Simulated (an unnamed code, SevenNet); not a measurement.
# C axis length of ZrAu2 (I4/mmm, No. 139; cell taken from a computed entry) at several levels of theory

No measured value is used here.

```
level (code)     value (Å)
---------------  ---------
SevenNet-0           8.838
SevenNet-l3i5        8.824
LDA (unnamed code)             …
PBE (unnamed code)         8.851
PBEsol (unnamed code)      8.732
```

Question: Some entries are withheld; supply them.

Answer: 
- LDA (unnamed code), value (Å): 8.657

Density-functional levels without +SOC have no spin–orbit coupling. SevenNet-0, SevenNet-l3i5, LDA, PBE, PBEsol: the relaxation could not lower the start's symmetry, so the cell can be a saddle point above a distorted one. The unnamed code's density-functional and Hartree–Fock values are scalar-relativistic unless marked +SOC, with PAW data made under PBE.

Machine-learned potentials (SevenNet-0, SevenNet-l3i5) are trained on DFT data: a solid inside that data is no test of them.
